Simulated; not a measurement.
**Worked example: self-consistent single point of RuSi (R3, 8 atoms in the cell) in the unnamed code**

Method of the run: PBEsol, default PAW files made with PBE (plane waves; the unnamed code).

Input:

Unnamed-code input:
```yaml
crystal:
  lattice:
    - [4.685900, 0.000000, 0.000000]
    - [0.000000, 4.685900, 0.000000]
    - [0.000000, 0.000000, 4.685900]
  atoms:
    - { symbol: Si, position_ang: [0.759116, 1.583834, 3.102066] }
    - { symbol: Si, position_ang: [3.102066, 0.759116, 1.583834] }
    - { symbol: Si, position_ang: [3.955654, 3.955654, 3.955654] }
    - { symbol: Si, position_ang: [1.583834, 3.102066, 0.759116] }
    - { symbol: Ru, position_ang: [4.086105, 2.942745, 1.743155] }
    - { symbol: Ru, position_ang: [1.743155, 4.086105, 2.942745] }
    - { symbol: Ru, position_ang: [0.599795, 0.599795, 0.599795] }
    - { symbol: Ru, position_ang: [2.942745, 1.743155, 4.086105] }
basis:
  ecutwfc: 30.9 Ry
kpoints:
  mp_grid:
    grid: [5, 5, 5]
hamiltonian:
  xc: pbesol
  pseudopotentials:
    kind: paw
scf:
  occupations:
    method: fermi_dirac
    width: 0.0007 Ry
output:
  forces: true
  eigenvalues: true
  stress: true
```

Output, abridged:

```
WARN dft: RAYON_NUM_THREADS=1 ignored (pool sized by the plan → 1); use --threads N
Pseudopotentials: kind: paw
Pseudopotential: Si, paw, valence charge 4
Pseudopotential: Ru, paw, valence charge 16
Crystal: 8 atoms, lattice volume = 102.891 Å³
Basis set: ecut = 420.4159175005146 eV, 2007 PW (Γ), exchange–correlation on 64×64×64 points (8 copies of the dense FFT grid, shifted against one another)
Bands: 48, of which v1, the nominal top of the filled ones, is band 40 counted from 1 (39 counted from 0)
Symmetry: 3 space group operations
Space group: R3 (ITA 146), of the structure as read, at distance tolerance 4.7e-5 Å
k-points: 23 of 125 (time reversal used)
PAW frozen core: Si, regenerated for the run's functional, and the local potential with it
PAW frozen core: Ru, regenerated for the run's functional, and the local potential with it
Initial density: superposition of atomic densities (neutral atoms: chi_scale 0, normalization atom), corrected by the library's trained network
Initial wavefunctions: pseudopotential atomic-orbital guess
Eigensolver: davidson
Functional: x = pbesol(κ = 0.804, μ = 0.12345679012345678), c = pbesol(β = 0.046)
SCF iter   1: F=—  HF=-25757.611240 eV  |F-HF|=—  |Δ(HF+E_count)|=         —  Δρ=1.24e-2  dr2=1.06e-1  ethr=1.77e-3  ⟨swp⟩=6.3  Hψ=4164  notcnv=0
all-band conjugate gradients solve this SCF's bands
preconditioner: auto → Resta (q_TF=auto, 2.616 Å⁻¹)
SCF iter   2: F=—  HF=-25757.589638 eV  |F-HF|=—  |Δ(HF+E_count)|=   2.16e-2  Δρ=5.65e-3  dr2=1.91e-2  ethr=1.33e-4  ⟨swp⟩=2.3  Hψ=1544  notcnv=0  defer=66
SCF iter   3: F=—  HF=-25757.585536 eV  |F-HF|=—  |Δ(HF+E_count)|=   4.10e-3  Δρ=8.93e-4  dr2=5.18e-4  ethr=2.39e-5  ⟨swp⟩=2.0  Hψ=1567  notcnv=0  defer=66
SCF iter   4: F=—  HF=-25757.585484 eV  |F-HF|=—  |Δ(HF+E_count)|=   5.24e-5  Δρ=1.23e-4  dr2=1.63e-5  ethr=6.48e-7  ⟨swp⟩=2.1  Hψ=1794  notcnv=0  defer=66
SCF iter   5: F=—  HF=-25757.585628 eV  |F-HF|=—  |Δ(HF+E_count)|=   1.44e-4  Δρ=2.85e-5  dr2=6.67e-7  ethr=2.04e-8  ⟨swp⟩=2.0  Hψ=1852  notcnv=0  defer=66
SCF iter   6: F=-25757.585628 eV  HF=-25757.585628 eV  |F-HF|=2.82e-8  |Δ(HF+E_count)|=   1.52e-7  Δρ=7.84e-6  dr2=5.36e-8  ethr=1.25e-10  ⟨swp⟩=9.1  Hψ=4876  notcnv=0
SCF 1 converged in 6 iterations: F = -25757.585628 eV  dr2 = 5.36e-8
SCF converged after 6 iterations
Free energy (F): -25757.585628 eV
Harris-Foulkes:  -25757.585628 eV  (|F-HF|=2.82e-8)
Internal energy: -25757.585628 eV  (E = F + TS)
E sigma→0 (E₀):  -25757.585628 eV
Entropy (-TS):   -0.000000 eV (-0.000 meV/atom)
Fermi energy:    18.501631 eV
--- Per-component energies (eV) ---
  E_band       = -343.078974
  E_kinetic    = 2248.361565
  E_local      = -6955.574501  (includes V_loc(G=0)·N_el)
  E_nonlocal   = 1482.204605
  E_hartree    = 2471.766486
  E_xc         = -989.450562
  E_vxc        = -1159.059850  (∫ρ·V_xc dr)
  E_paw        = -15595.679462  (= ΣΔE_a)
  E_vpaw       = -902.526115  (= ΣTr[D̂ρ^β])
  E_aug_tail   = -0.000698  (compensation charges beyond the density's cutoff)
  E_ewald      = -8420.352489
  E_core_change = 1.139427  (= ΣΔE_core)
  E_smearing   = -0.000000  (= −TS)
  E_closure    = -0.000000  (closes the sum)
  Σ components = -25757.585628   (vs F -25757.585628, Δ=0.00e0)
--- Forces (eV/Å), atoms counted from 1 ---
  atom   1  Si     0.02907307     0.03415643     0.00653168
  atom   2  Si     0.00653168     0.02907307     0.03415643
  atom   3  Si    -0.57618146    -0.57618146    -0.57618146
  atom   4  Si     0.03415643     0.00653168     0.02907307
  atom   5  Ru    -0.15973352     0.24470485     0.02254891
  atom   6  Ru     0.02254891    -0.15973352     0.24470485
  atom   7  Ru     0.39890169     0.39890169     0.39890169
  atom   8  Ru     0.24470485     0.02254891    -0.15973352
  max |Σ_I F_I| component: 1.66e-6 eV/Å
--- Stress (GPa, compression-positive) ---
        1.599023       0.281482       0.281482
        0.281482       1.599023       0.281482
        0.281482       0.281482       1.599023
  P = ⅓ Tr σ = 1.5990 GPa (15.990 kbar)
  The stress holds the Pulay correction. Without it, at fixed plane waves, as pw.x and ABINIT print it: P = 1.5510 GPa
--- Band table (eV; the first three rows and the last of 23) ---
  k-point 0: bands = ["-54.2735", "-54.2267", "-54.2111", "-54.2111", "-24.5821", "-24.5476", "-24.5476", "-24.3677", "-24.3677", "-24.3667", "-24.3531", "-24.1959", "-24.1959", "-24.1283", "-24.1283", "-24.1231", "5.7468", "9.9262", "9.9262", [...]
  k-point 1: bands = ["-54.2700", "-54.2308", "-54.2145", "-54.2070", "-24.5933", "-24.5609", "-24.5141", "-24.4004", "-24.3866", "-24.3701", "-24.3075", "-24.1932", "-24.1815", "-24.1404", "-24.1343", "-24.1226", "6.0360", "9.1091", "9.9873", [...]
  k-point 2: bands = ["-54.2616", "-54.2407", "-54.2143", "-54.2057", "-24.6001", "-24.5730", "-24.4694", "-24.4245", "-24.4085", "-24.3923", "-24.2486", "-24.2004", "-24.1656", "-24.1507", "-24.1452", "-24.1287", "6.8470", "7.9892", "10.1744", [...]
  k-point 22: bands = ["-54.2508", "-54.2318", "-54.2219", "-54.2177", "-24.5720", "-24.5416", "-24.5202", "-24.5016", "-24.3610", "-24.3460", "-24.2953", "-24.2803", "-24.1426", "-24.1310", "-24.1141", "-24.1062", "8.5614", "8.9722", "9.4055", [...]
```

The run converged in 6 iterations.

The starting cell has typed, rounded lattice constants, without a prior relaxation at this level. Its lattice was rescaled by up to half a per cent. One atom was moved a little off its site on purpose. Spin polarisation is off. The unnamed code's pressure includes its estimate of the finite-basis (Pulay) stress.
